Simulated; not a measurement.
zinc blende ZnSe, (001) cell, strained to ZnSe -3.0% (held in plane at the lattice of ZnSe strained by -3 %): strain -2.99 and -2.99 % in plane, +3.32 % along the normal after relaxing.

```
CELL_PARAMETERS angstrom
      3.93235     0.00000     0.00000
      0.00000     3.93235     0.00000
      0.00000     0.00000     5.92325
ATOMIC_POSITIONS crystal
  Zn 0.00000 0.00000 0.00000
  Se 0.50000 0.00000 0.25000
  Zn 0.50000 0.50000 0.50000
  Se 0.00000 0.50000 0.75000
```

Values marked by level come from PBE (plane waves to 420 eV, PAW); PBE with spin-orbit coupling (plane waves to 420 eV, PAW); HSE06 (plane waves to 420 eV, PAW); HSE06 with spin-orbit coupling (plane waves to 420 eV, PAW). Geometries and values that name no level are of the first. Values not marked SOC have no spin–orbit coupling; PBE gaps are too small against experiment. Its k-point mesh 8×8×5, Fermi–Dirac width 0.01 eV. HSE06 ran on meshes of its own (5×5×4, 4×4×3); its edges and gaps are taken over the mesh and over extra points off it, mostly where PBE has its edges.

All levels ran on one geometry.

```json
[
 {"level": "PBE", "mesh": "8×8×5", "gap (eV)": "1.16", "valence edge over the mean potential (eV)": "1.69", "conduction edge (eV)": "2.85"},
 {"level": "HSE06", "mesh": "5×5×4", "gap (eV)": "2.28", "valence edge over the mean potential (eV)": "1.05", "conduction edge (eV)": "3.33"},
 {"level": "PBE+SOC", "mesh": "8×8×5", "gap (eV)": "1.03", "valence edge over the mean potential (eV)": "1.81", "conduction edge (eV)": "2.85"},
 {"level": "HSE06+SOC", "mesh": "4×4×3", "gap (eV)": "2.14", "valence edge over the mean potential (eV)": "1.20", "conduction edge (eV)": "3.34"}
]
```
